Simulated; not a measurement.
The reference is PbS in the rock salt structure (space group Fm-3m, No. 225; a = 6.009 Å). Axes: x, y, z lie along the cube axes.

Calculations: DFT with PBE, PAW potentials and a 420 eV plane-wave cutoff, no spin-orbit coupling.

For the base:

- Band gap: 0.49 eV

Modification: a free-standing slab of 7 layers (14 atoms, 2 a layer) is cut normal to the z axis, with 15 Å of vacuum and the in-plane cell held at bulk.

Question: Predict the new gap character.

Answer: The gap character comes out as direct at X.

Question: How does this affect the band gap?

Answer: The band gap rises by 0.264 eV, from 0.49 eV to 0.76 eV.

Question: What happens to the excess energy per area of both faces?

Answer: The excess energy per area of both faces (slab less bulk energy over the cell's area: twice a surface energy) comes out as 0.36 J/m².

Question: What does the calculation give for the change of the spacing d12 from its bulk value of 3.004 Å after the change?

Answer: The change of the spacing d12 from its bulk value of 3.004 Å amounts to -6.8 %.

Question: What does the calculation give for the change of the spacing d23 from its bulk value of 3.004 Å after the change?

Answer: The change of the spacing d23 from its bulk value of 3.004 Å is +4.9 %.

Slab and bulk use different k-meshes, which limits the precision of the excess energy. With Pb present, leaving out spin-orbit coupling can change the band edges. No phonon test of stability was made. Labels are those of the standard path for the cell's own space group.
